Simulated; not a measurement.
Consider this model of amorphous silicon carbide (Si₄₀C₂₄). The frame is taken from the quench, at a set temperature of 300 K (mean kinetic temperature of the stretch 424 K), run with the CHGNet potential and a short-range wall. The volume is set by the preparation, not predicted. It is a model cell: composition and starting density were chosen by hand, and all elements were melted together. Levels lie close to the Fermi energy in this frame, and no moments were tried. The stretch lasted under a few ps.

```
C3Si5
1.0
    9.50472     0.00000     0.00000
    0.00000     9.50472     0.00000
    0.00000     0.00000     9.50472
Si C
40 24
Direct
  0.10029   0.91314   0.02625
  0.37142   0.31502   0.05419
  0.14434   0.88789   0.35083
  0.50074   0.88674   0.35592
  0.25032   0.44552   0.37307
  0.98568   0.59811   0.72245
  0.49746   0.43999   0.53735
  0.47351   0.48345   0.21722
  0.28657   0.71085   0.67756
  0.18319   0.55779   0.92552
  0.80088   0.47441   0.40788
  0.17987   0.38913   0.63088
  0.41592   0.97552   0.11018
  0.38371   0.22134   0.79863
  0.79245   0.82317   0.95740
  0.56177   0.02994   0.63643
  0.74500   0.77093   0.53752
  0.60412   0.48263   0.89651
  0.82536   0.23625   0.11152
  0.78768   0.46195   0.73475
  0.28942   0.91249   0.80827
  0.73236   0.20053   0.58269
  0.08871   0.83002   0.59875
  0.34223   0.12186   0.55492
  0.02013   0.37293   0.11117
  0.19154   0.14210   0.27018
  0.29275   0.69100   0.29704
  0.82704   0.98978   0.77302
  0.03539   0.10155   0.57267
  0.73418   0.86859   0.29715
  0.87643   0.06020   0.27310
  0.99024   0.32997   0.42582
  0.71401   0.46902   0.15942
  0.34168   0.68233   0.05514
  0.49868   0.18897   0.30231
  0.91646   0.69154   0.35750
  0.67485   0.18731   0.92341
  0.47078   0.68129   0.50697
  0.64853   0.82533   0.75130
  0.65474   0.98051   0.08955
  0.29691   0.86650   0.00332
  0.04090   0.24823   0.71352
  0.10409   0.00923   0.83314
  0.20830   0.24048   0.89969
  0.50178   0.05374   0.44464
  0.06919   0.00112   0.20237
  0.89966   0.29167   0.75001
  0.93412   0.70675   0.55337
  0.97295   0.77647   0.98759
  0.00414   0.96065   0.71218
  0.69216   0.40434   0.56740
  0.11731   0.32563   0.27683
  0.39492   0.04579   0.73448
  0.44156   0.36836   0.36506
  0.18543   0.05094   0.46057
  0.36695   0.31588   0.62704
  0.51183   0.30895   0.91092
  0.00921   0.65201   0.91376
  0.35674   0.14026   0.16756
  0.18695   0.36494   0.99340
  0.09990   0.16881   0.83690
  0.18456   0.55806   0.72879
  0.88467   0.15536   0.46018
  0.79745   0.17991   0.77498
```

The numbers are results of PBE, scalar-relativistic without spin-orbit coupling (plane waves to 420 eV, PAW), not measurements. Sampling: one k-point at (1/4, 1/4, 1/4); Fermi-Dirac width 0.05 eV; no spin polarisation. One k-point is coarse where levels lie close to the Fermi energy, as here: forces can move by some tenths of an eV/Å on a denser mesh.

What static pressure (without the ions' kinetic part) does the frame have on this sampling and cutoff?

5.13 GPa

Give the DFT forces beside those of the CHGNet potential, and the mean absolute difference of the components.


```json
[
 {"atom": "Si1", "Fx": "0.44", "Fy": "0.87", "Fz": "0.27", "Fx CHGNet": "0.37", "Fy CHGNet": "0.65", "Fz CHGNet": "-0.56"},
 {"atom": "Si2", "Fx": "0.07", "Fy": "-0.04", "Fz": "1.50", "Fx CHGNet": "0.18", "Fy CHGNet": "0.03", "Fz CHGNet": "1.11"},
 {"atom": "Si3", "Fx": "-0.74", "Fy": "-1.14", "Fz": "0.29", "Fx CHGNet": "-0.51", "Fy CHGNet": "-0.41", "Fz CHGNet": "0.45"},
 {"atom": "Si4", "Fx": "-0.82", "Fy": "-0.98", "Fz": "-0.91", "Fx CHGNet": "-0.46", "Fy CHGNet": "-0.71", "Fz CHGNet": "-0.52"},
 {"atom": "Si5", "Fx": "-0.36", "Fy": "-0.05", "Fz": "-0.45", "Fx CHGNet": "-0.14", "Fy CHGNet": "-0.28", "Fz CHGNet": "0.04"},
 {"atom": "Si6", "Fx": "-1.12", "Fy": "1.04", "Fz": "-0.59", "Fx CHGNet": "-0.09", "Fy CHGNet": "0.77", "Fz CHGNet": "-0.27"},
 {"atom": "Si7", "Fx": "0.25", "Fy": "-1.47", "Fz": "-0.13", "Fx CHGNet": "0.31", "Fy CHGNet": "-0.81", "Fz CHGNet": "0.06"},
 {"atom": "Si8", "Fx": "0.09", "Fy": "0.66", "Fz": "-1.65", "Fx CHGNet": "0.03", "Fy CHGNet": "-0.10", "Fz CHGNet": "-0.92"},
 {"atom": "Si9", "Fx": "0.94", "Fy": "0.62", "Fz": "-1.18", "Fx CHGNet": "0.52", "Fy CHGNet": "0.20", "Fz CHGNet": "-0.55"},
 {"atom": "Si10", "Fx": "-0.32", "Fy": "-0.93", "Fz": "0.14", "Fx CHGNet": "-0.33", "Fy CHGNet": "-0.58", "Fz CHGNet": "-0.14"},
 {"atom": "Si11", "Fx": "-0.83", "Fy": "0.53", "Fz": "-0.71", "Fx CHGNet": "-0.66", "Fy CHGNet": "0.13", "Fz CHGNet": "-0.55"},
 {"atom": "Si12", "Fx": "-0.16", "Fy": "-0.27", "Fz": "-0.69", "Fx CHGNet": "0.07", "Fy CHGNet": "-0.41", "Fz CHGNet": "-0.49"},
 {"atom": "Si13", "Fx": "0.10", "Fy": "-2.14", "Fz": "-0.04", "Fx CHGNet": "0.38", "Fy CHGNet": "-1.17", "Fz CHGNet": "0.10"},
 {"atom": "Si14", "Fx": "-0.63", "Fy": "1.64", "Fz": "0.30", "Fx CHGNet": "-0.50", "Fy CHGNet": "1.54", "Fz CHGNet": "0.12"},
 {"atom": "Si15", "Fx": "-1.62", "Fy": "0.61", "Fz": "0.20", "Fx CHGNet": "-0.92", "Fy CHGNet": "0.55", "Fz CHGNet": "-0.09"},
 {"atom": "Si16", "Fx": "1.70", "Fy": "-1.06", "Fz": "-0.50", "Fx CHGNet": "0.49", "Fy CHGNet": "-0.31", "Fz CHGNet": "-0.44"},
 {"atom": "Si17", "Fx": "0.44", "Fy": "-0.43", "Fz": "0.36", "Fx CHGNet": "0.10", "Fy CHGNet": "-0.09", "Fz CHGNet": "-0.28"},
 {"atom": "Si18", "Fx": "-0.06", "Fy": "1.08", "Fz": "1.60", "Fx CHGNet": "-0.11", "Fy CHGNet": "0.11", "Fz CHGNet": "0.80"},
 {"atom": "Si19", "Fx": "-1.30", "Fy": "0.51", "Fz": "-0.28", "Fx CHGNet": "-0.67", "Fy CHGNet": "0.23", "Fz CHGNet": "-0.18"},
 {"atom": "Si20", "Fx": "0.92", "Fy": "-1.30", "Fz": "-0.39", "Fx CHGNet": "0.49", "Fy CHGNet": "-0.91", "Fz CHGNet": "-0.22"},
 {"atom": "Si21", "Fx": "-0.80", "Fy": "-0.62", "Fz": "2.21", "Fx CHGNet": "-1.24", "Fy CHGNet": "-0.07", "Fz CHGNet": "0.95"},
 {"atom": "Si22", "Fx": "0.10", "Fy": "1.00", "Fz": "0.06", "Fx CHGNet": "-0.13", "Fy CHGNet": "0.94", "Fz CHGNet": "0.07"},
 {"atom": "Si23", "Fx": "-2.24", "Fy": "-1.18", "Fz": "-1.80", "Fx CHGNet": "-0.74", "Fy CHGNet": "-0.87", "Fz CHGNet": "-1.12"},
 {"atom": "Si24", "Fx": "-0.24", "Fy": "0.30", "Fz": "-1.45", "Fx CHGNet": "0.43", "Fy CHGNet": "-0.04", "Fz CHGNet": "-0.55"},
 {"atom": "Si25", "Fx": "1.59", "Fy": "0.35", "Fz": "-0.24", "Fx CHGNet": "0.86", "Fy CHGNet": "0.54", "Fz CHGNet": "0.34"},
 {"atom": "Si26", "Fx": "-0.85", "Fy": "0.18", "Fz": "0.12", "Fx CHGNet": "-0.83", "Fy CHGNet": "-0.52", "Fz CHGNet": "0.66"},
 {"atom": "Si27", "Fx": "0.31", "Fy": "-0.85", "Fz": "0.27", "Fx CHGNet": "-0.06", "Fy CHGNet": "-0.28", "Fz CHGNet": "0.47"},
 {"atom": "Si28", "Fx": "0.22", "Fy": "-0.71", "Fz": "0.22", "Fx CHGNet": "0.01", "Fy CHGNet": "-0.80", "Fz CHGNet": "0.38"},
 {"atom": "Si29", "Fx": "-1.23", "Fy": "0.19", "Fz": "-0.08", "Fx CHGNet": "-0.56", "Fy CHGNet": "-0.14", "Fz CHGNet": "-0.08"},
 {"atom": "Si30", "Fx": "0.97", "Fy": "-1.50", "Fz": "0.74", "Fx CHGNet": "0.76", "Fy CHGNet": "-0.69", "Fz CHGNet": "0.32"},
 {"atom": "Si31", "Fx": "1.12", "Fy": "0.50", "Fz": "1.07", "Fx CHGNet": "1.00", "Fy CHGNet": "0.34", "Fz CHGNet": "0.62"},
 {"atom": "Si32", "Fx": "-0.21", "Fy": "0.02", "Fz": "0.31", "Fx CHGNet": "-0.19", "Fy CHGNet": "-0.35", "Fz CHGNet": "0.30"},
 {"atom": "Si33", "Fx": "0.46", "Fy": "-0.59", "Fz": "-0.39", "Fx CHGNet": "0.21", "Fy CHGNet": "-0.24", "Fz CHGNet": "0.10"},
 {"atom": "Si34", "Fx": "0.58", "Fy": "-0.48", "Fz": "0.29", "Fx CHGNet": "0.25", "Fy CHGNet": "0.31", "Fz CHGNet": "0.06"},
 {"atom": "Si35", "Fx": "0.42", "Fy": "0.63", "Fz": "-0.20", "Fx CHGNet": "-0.15", "Fy CHGNet": "0.15", "Fz CHGNet": "-0.13"},
 {"atom": "Si36", "Fx": "0.61", "Fy": "-0.56", "Fz": "-0.63", "Fx CHGNet": "0.31", "Fy CHGNet": "-0.09", "Fz CHGNet": "0.11"},
 {"atom": "Si37", "Fx": "-1.12", "Fy": "0.18", "Fz": "1.40", "Fx CHGNet": "-0.62", "Fy CHGNet": "-0.13", "Fz CHGNet": "1.24"},
 {"atom": "Si38", "Fx": "-0.54", "Fy": "0.98", "Fz": "-0.33", "Fx CHGNet": "-0.58", "Fy CHGNet": "0.32", "Fz CHGNet": "0.15"},
 {"atom": "Si39", "Fx": "-0.53", "Fy": "-0.94", "Fz": "0.22", "Fx CHGNet": "-0.10", "Fy CHGNet": "-0.24", "Fz CHGNet": "-0.21"},
 {"atom": "Si40", "Fx": "0.05", "Fy": "0.85", "Fz": "-1.38", "Fx CHGNet": "0.54", "Fy CHGNet": "0.16", "Fz CHGNet": "-0.74"},
 {"atom": "C41", "Fx": "-0.01", "Fy": "0.60", "Fz": "0.04", "Fx CHGNet": "-0.01", "Fy CHGNet": "0.16", "Fz CHGNet": "-0.09"},
 {"atom": "C42", "Fx": "1.20", "Fy": "0.82", "Fz": "0.71", "Fx CHGNet": "1.54", "Fy CHGNet": "0.62", "Fz CHGNet": "-0.45"},
 {"atom": "C43", "Fx": "-0.25", "Fy": "1.02", "Fz": "-0.53", "Fx CHGNet": "-0.24", "Fy CHGNet": "0.53", "Fz CHGNet": "0.09"},
 {"atom": "C44", "Fx": "0.75", "Fy": "1.55", "Fz": "1.03", "Fx CHGNet": "1.04", "Fy CHGNet": "0.84", "Fz CHGNet": "1.11"},
 {"atom": "C45", "Fx": "-1.31", "Fy": "1.00", "Fz": "1.32", "Fx CHGNet": "-0.75", "Fy CHGNet": "0.47", "Fz CHGNet": "0.94"},
 {"atom": "C46", "Fx": "-0.46", "Fy": "0.19", "Fz": "0.09", "Fx CHGNet": "-1.12", "Fy CHGNet": "0.25", "Fz CHGNet": "0.10"},
 {"atom": "C47", "Fx": "-0.98", "Fy": "0.09", "Fz": "-0.16", "Fx CHGNet": "-0.77", "Fy CHGNet": "1.11", "Fz CHGNet": "0.37"},
 {"atom": "C48", "Fx": "0.79", "Fy": "0.48", "Fz": "1.61", "Fx CHGNet": "0.48", "Fy CHGNet": "0.27", "Fz CHGNet": "0.89"},
 {"atom": "C49", "Fx": "0.09", "Fy": "-2.33", "Fz": "-0.66", "Fx CHGNet": "0.31", "Fy CHGNet": "-2.28", "Fz CHGNet": "-0.74"},
 {"atom": "C50", "Fx": "1.88", "Fy": "0.08", "Fz": "-0.03", "Fx CHGNet": "0.85", "Fy CHGNet": "0.19", "Fz CHGNet": "0.27"},
 {"atom": "C51", "Fx": "-0.24", "Fy": "-0.41", "Fz": "-0.65", "Fx CHGNet": "0.14", "Fy CHGNet": "-0.54", "Fz CHGNet": "-0.50"},
 {"atom": "C52", "Fx": "-0.18", "Fy": "0.17", "Fz": "0.52", "Fx CHGNet": "0.27", "Fy CHGNet": "0.23", "Fz CHGNet": "0.28"},
 {"atom": "C53", "Fx": "0.41", "Fy": "0.69", "Fz": "-1.40", "Fx CHGNet": "1.09", "Fy CHGNet": "0.05", "Fz CHGNet": "-0.65"},
 {"atom": "C54", "Fx": "-0.71", "Fy": "-0.19", "Fz": "0.84", "Fx CHGNet": "-0.42", "Fy CHGNet": "0.31", "Fz CHGNet": "0.09"},
 {"atom": "C55", "Fx": "1.57", "Fy": "2.30", "Fz": "-0.07", "Fx CHGNet": "1.23", "Fy CHGNet": "1.12", "Fz CHGNet": "-0.63"},
 {"atom": "C56", "Fx": "-1.03", "Fy": "-1.48", "Fz": "0.62", "Fx CHGNet": "-1.24", "Fy CHGNet": "-0.21", "Fz CHGNet": "0.11"},
 {"atom": "C57", "Fx": "0.68", "Fy": "-0.97", "Fz": "0.54", "Fx CHGNet": "0.76", "Fy CHGNet": "-0.54", "Fz CHGNet": "-0.19"},
 {"atom": "C58", "Fx": "0.54", "Fy": "1.50", "Fz": "0.66", "Fx CHGNet": "-0.76", "Fy CHGNet": "1.79", "Fz CHGNet": "1.23"},
 {"atom": "C59", "Fx": "0.26", "Fy": "2.88", "Fz": "0.68", "Fx CHGNet": "0.25", "Fy CHGNet": "2.07", "Fz CHGNet": "-0.23"},
 {"atom": "C60", "Fx": "0.20", "Fy": "0.23", "Fz": "-1.36", "Fx CHGNet": "0.07", "Fy CHGNet": "-0.16", "Fz CHGNet": "-0.43"},
 {"atom": "C61", "Fx": "1.21", "Fy": "-2.68", "Fz": "-0.30", "Fx CHGNet": "0.06", "Fy CHGNet": "-1.24", "Fz CHGNet": "-0.18"},
 {"atom": "C62", "Fx": "-0.71", "Fy": "-1.44", "Fz": "-0.21", "Fx CHGNet": "-0.19", "Fy CHGNet": "-1.49", "Fz CHGNet": "-0.50"},
 {"atom": "C63", "Fx": "0.36", "Fy": "-0.25", "Fz": "-0.54", "Fx CHGNet": "0.25", "Fy CHGNet": "-0.28", "Fz CHGNet": "-1.15"},
 {"atom": "C64", "Fx": "0.29", "Fy": "0.62", "Fz": "-0.32", "Fx CHGNet": "-0.57", "Fy CHGNet": "-0.01", "Fz CHGNet": "-0.13"}
]
```
(forces in eV/Å)
Mean absolute difference 0.421 eV/Å against an r.m.s. DFT component of 0.91 eV/Å.
